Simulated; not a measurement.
Given:

```xyz
3
Lattice="0.0000 3.3118 3.3735 3.3735 0.0000 3.3735 3.3735 3.3118 0.0000" Properties=species:S:1:pos:R:3 pbc="T T T"
Sn     0.0000     0.0000     0.0000
Mg     1.6868     1.6559     1.6868
Mg     5.0603     4.9677     5.0603
```

No spin polarisation.

All numbers come from PBEsol, no SOC. Γ-centred 15×15×15 mesh, Fermi–Dirac width 0.1 eV.

Problem. Predict the band gap, space group and stress.

Solution. The band gap comes out as zero and the space group is I4/mmm (No. 139). The stress (xx, yy, zz, yz, xz, xy; compression positive) is (0.5, 1.4, 0.5, 0.0, 0.0, 0.0) GPa.

The cells carry an imposed strain or load. Whether these cells are dynamically stable was not tested. The cell was made from Mg2Sn (space group Fm-3m, No. 225) by this change: uniaxial strain ε_yy = −1.83 %.
